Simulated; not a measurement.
# Pt vacancy (V_Pt) in fcc Pt

These are PBE, PAW (plane waves to 420 eV) values and carry that method's errors. Cell and caveats: 32-site cell; 6×6×6 shifted k-points; start: the Pt site; no spin–orbit coupling; energies good to tenths of an eV; the relaxation kept the symmetry of the starting site.

Neighbours after relaxation, in Å: of the emptied site: Pt 2.74, Pt 2.74, Pt 2.74, Pt 2.74, Pt 2.74, Pt 2.74, Pt 2.74, Pt 2.74 (the shell may go on).

Formation energies E_f are those of the neutral cell. Chemical conditions: host crystal and elements as references (Δμ(Pt) = 0.00 eV; only phases computed here count, gases as isolated molecules at 0 K). Reference phases: Pt: fcc Pt.

| charge | moment (μB) | point group | largest move off a lattice site (Å) | E_f, host crystal and elements as references (eV) |
|---|---|---|---|---|
| 0 | not spin-polarised | Oh | 0.07 | 0.79 |

Point groups are those of the whole cell at tolerances of 0.03 and 0.1 Å ("near" where only the looser one holds); none is given for unsettled states.

All states together cost about 5 core-minutes (a rough figure).
